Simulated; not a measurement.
Electronic density of states of amorphous carbon (C$_{128}$), density 2.20 g/cm³, on a 2×2×2 Γ-centred mesh with a Gaussian width of 0.1 eV; energies count from the Fermi level. Cell and mesh are small, so fine structure isn't converged. Computed with PBE-D3(BJ), scalar-relativistic without spin-orbit coupling (plane waves to 420 eV, PAW). Sampling: a 2×2×2 Γ-centred mesh; Fermi-Dirac width 0.01 eV; collinear spin, started from moments on atoms (at the end a net moment of 1.6 μB, with unpaired spins of both signs, a broken-symmetry state; no other order was tried). In the spin-polarised cell the level spacing at the Fermi energy can part levels of unlike spin. The levels at the Fermi energy are partly filled. A closed spacing in one fast-quenched cell at PBE doesn't show the material to be a metal.

The cell was made by melting and quenching with the CHGNet potential and then relaxed with DFT. The hot cell started wider than the set density and was brought back towards it in steps. It is the lowest in DFT energy of 4 quenches. It is a model cell: composition and starting density were chosen by hand, and all elements were melted together. The geometry includes D3(BJ) dispersion. A short ab initio anneal came between quench and relaxation. Its density started from a set value of 2.24 and ended at 2.20 g/cm³. The quench (nominally 820 K/ps over its main leg) was far faster than any real one, so the model tends to hold more defects than a real film. One small periodic cell is one sample of the glass; other quenches scatter about these values. Volume and shape were free in the relaxation. On a 2×2×2 Γ-centred mesh force components of up to 0.26 eV/Å stay, since the relaxation ran on one k-point at (1/4, 1/4, 1/4).

```
E - EF (eV)  states/(eV atom)
-----------  ----------------
-12.00                   0.14
-11.90                   0.17
-11.80                   0.18
-11.70                   0.18
-11.60                   0.19
-11.50                   0.21
-11.40                   0.19
-11.30                   0.20
-11.20                   0.19
-11.10                   0.16
-11.00                   0.16
-10.90                   0.17
-10.80                   0.16
-10.70                   0.14
-10.60                   0.16
-10.50                   0.17
-10.40                   0.18
-10.30                   0.16
-10.20                   0.14
-10.10                   0.17
-10.00                   0.22
-9.90                    0.19
-9.80                    0.17
-9.70                    0.18
-9.60                    0.20
-9.50                    0.20
-9.40                    0.18
-9.30                    0.22
-9.20                    0.23
-9.10                    0.20
-9.00                    0.24
-8.90                    0.26
-8.80                    0.24
-8.70                    0.26
-8.60                    0.25
-8.50                    0.23
-8.40                    0.22
-8.30                    0.23
-8.20                    0.26
-8.10                    0.29
-8.00                    0.28
-7.90                    0.26
-7.80                    0.27
-7.70                    0.27
-7.60                    0.28
-7.50                    0.31
-7.40                    0.34
-7.30                    0.31
-7.20                    0.30
-7.10                    0.30
-7.00                    0.29
-6.90                    0.31
-6.80                    0.36
-6.70                    0.37
-6.60                    0.36
-6.50                    0.39
-6.40                    0.39
-6.30                    0.34
-6.20                    0.33
-6.10                    0.34
-6.00                    0.34
-5.90                    0.35
-5.80                    0.36
-5.70                    0.36
-5.60                    0.36
-5.50                    0.35
-5.40                    0.33
-5.30                    0.33
-5.20                    0.33
-5.10                    0.34
-5.00                    0.31
-4.90                    0.29
-4.80                    0.28
-4.70                    0.28
-4.60                    0.28
-4.50                    0.26
-4.40                    0.30
-4.30                    0.34
-4.20                    0.27
-4.10                    0.26
-4.00                    0.29
-3.90                    0.32
-3.80                    0.32
-3.70                    0.29
-3.60                    0.25
-3.50                    0.22
-3.40                    0.21
-3.30                    0.20
-3.20                    0.17
-3.10                    0.15
-3.00                    0.18
-2.90                    0.23
-2.80                    0.23
-2.70                    0.23
-2.60                    0.24
-2.50                    0.22
-2.40                    0.18
-2.30                    0.21
-2.20                    0.20
-2.10                    0.16
-2.00                    0.18
-1.90                    0.21
-1.80                    0.23
-1.70                    0.22
-1.60                    0.19
-1.50                    0.20
-1.40                    0.22
-1.30                    0.20
-1.20                    0.17
-1.10                    0.16
-1.00                    0.17
-0.90                    0.19
-0.80                    0.18
-0.70                    0.15
-0.60                    0.10
-0.50                    0.07
-0.40                    0.06
-0.30                    0.10
-0.20                    0.12
-0.10                    0.13
0.00                     0.14
0.10                     0.14
0.20                     0.15
0.30                     0.17
0.40                     0.16
0.50                     0.17
0.60                     0.16
0.70                     0.13
0.80                     0.11
0.90                     0.10
1.00                     0.10
1.10                     0.09
1.20                     0.10
1.30                     0.14
1.40                     0.14
1.50                     0.14
1.60                     0.14
1.70                     0.15
1.80                     0.15
1.90                     0.18
2.00                     0.16
2.10                     0.14
2.20                     0.17
2.30                     0.16
2.40                     0.14
2.50                     0.15
2.60                     0.15
2.70                     0.16
2.80                     0.16
2.90                     0.14
3.00                     0.14
3.10                     0.19
3.20                     0.17
3.30                     0.17
3.40                     0.19
3.50                     0.21
3.60                     0.21
3.70                     0.18
3.80                     0.16
3.90                     0.18
```
